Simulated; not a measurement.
Consider HfO2 in the fluorite structure (space group Fm-3m, No. 225; a = 5.0981 Å).

The other end (x = 1) is ZrO2 in the fluorite structure (space group Fm-3m, No. 225): 11.16 Å³/atom, gap 3.32 eV; this end may not be an ambient phase.

All numbers come from PBE (PAW, without spin-orbit coupling), earlier PAW set.

For the base:

The band gap is 3.75 eV and the volume per atom is 11.04 Å³.

Modification: a fraction x = 0.75 of the Hf sites is given to Zr, ordered in a cell of 12 atoms (starting symmetry I4/mmm) and fully relaxed.

Tabulated Pauling electronegativity and covalent radius: Hf 1.30, 1.75 Å; Zr 1.33, 1.75 Å.

Starting cell:

```
CELL_PARAMETERS angstrom
      0.00000    -5.11145     0.00000
      0.00000     0.00000    -5.11145
      5.11145     2.55572     2.55572
ATOMIC_POSITIONS crystal
  Hf 0.00000 0.00000 0.00000
  Zr 0.50000 0.50000 0.00000
  Zr 0.75000 0.25000 0.50000
  Zr 0.25000 0.75000 0.50000
  O  0.87500 0.87500 0.25000
  O  0.37500 0.37500 0.25000
  O  0.62500 0.12500 0.75000
  O  0.12500 0.62500 0.75000
  O  0.62500 0.62500 0.75000
  O  0.12500 0.12500 0.75000
  O  0.37500 0.87500 0.25000
  O  0.87500 0.37500 0.25000
```

What does the calculation give for the gap character after the change?

The gap character (in this cell's own zone, which can be folded) is indirect, M → Γ.

What happens to the band gap?

The band gap shrinks by 0.40 eV (3.75 eV → 3.35 eV).

What does the calculation give for the mean first-shell distances after the change?

The mean first-shell distances comes out as Hf–O 2.208 Å (end compound 2.208 Å), Zr–O 2.215 Å (end compound 2.215 Å).

Estimate the effect on the volume per atom.

The volume per atom increases by 0.09 Å³, from 11.04 Å³ to 11.13 Å³.

These are small ordered cells, not random alloys; other orderings at the same x differ. With Hf present, leaving out spin-orbit coupling can change the band edges. Whether these cells are dynamically stable was not tested. This is not the structure that HfO2 has at room temperature and ambient pressure. This is not the structure that ZrO2 has at room temperature and ambient pressure. Labels are those of the standard path for the cell's own space group.
